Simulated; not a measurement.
Slab thickness and the (0001) surface of hexagonal WC: the same face, mesh and vacuum, all atoms relaxed in the 1x1 cell under the symmetry of the ideal cut; the real face may buckle or reconstruct. The slab ends in W on top and in C at the bottom; γ is the mean of these two unlike faces, and the work function is that of the W face.

Host crystal: hexagonal WC, a metal or without a clear band gap (PBE).

Computed with PBE (plane waves to 420 eV, PAW).

```
atoms  thickness (Å)  γ (J/m²)  work function, top face (eV)                              rough cost
-----  -------------  --------  ----------------------------  --------------------------------------
4                4.0       [?]                           [?]                 roughly 22 core-seconds
6                6.8       [?]                          4.98  about 40 core-seconds (a rough figure)
8                9.7      4.68                          4.98           very roughly 120 core-seconds
10              12.5      4.69                          4.97          around 70 core-seconds (rough)
12              15.3      4.69                          4.96            very roughly 90 core-seconds
16              21.0      4.69                          4.96   about 3 core-minutes (a rough figure)
20              26.7      4.69                          4.96             very roughly 5 core-minutes
```

Task: Fill in the missing entries.

Result: 
- 4, γ (J/m²): 4.66
- 4, work function, top face (eV): 5.04
- 6, γ (J/m²): 4.67
